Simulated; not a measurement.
We consider antifluorite Li2Se, described by HSE06 (plane waves, PAW).

Settings: plane-wave cutoff 520 eV, 8×8×8 k mesh, scalar-relativistic PAW data made under PBE.

Cell (relaxed at this level):

```cif
data_Li2Se
_chemical_formula_sum 'Li2 Se1'
_space_group_name_H-M_alt 'P 1'
_space_group_IT_number 1
_cell_length_a 4.22073
_cell_length_b 4.22073
_cell_length_c 4.22073
_cell_angle_alpha 60.000
_cell_angle_beta 60.000
_cell_angle_gamma 60.000
loop_
_space_group_symop_operation_xyz
  'x, y, z'
loop_
_atom_site_label
_atom_site_type_symbol
_atom_site_fract_x
_atom_site_fract_y
_atom_site_fract_z
_atom_site_occupancy
Li1 Li 0.25000 0.25000 0.25000 1
Li2 Li 0.75000 0.75000 0.75000 1
Se1 Se 0.00000 0.00000 0.00000 1
```

**Question.** Estimate the polycrystal shear modulus (Hill average), elastic constant C44, Poisson ratio, elastic constant C12, Voigt–Reuss–Hill bulk modulus and elastic constant C11 that the calculation returns.

**Answer.** 
polycrystal shear modulus (Hill average): 28.2 GPa
elastic constant C44: 29.6 GPa
Poisson ratio: 0.188
elastic constant C12: 18.2 GPa
Voigt–Reuss–Hill bulk modulus: 35.7 GPa
elastic constant C11: 70.7 GPa

Elastic constants are with the ions relaxed.

Computed values are for the static lattice.

It cost very roughly 90 core-minutes of CPU time.
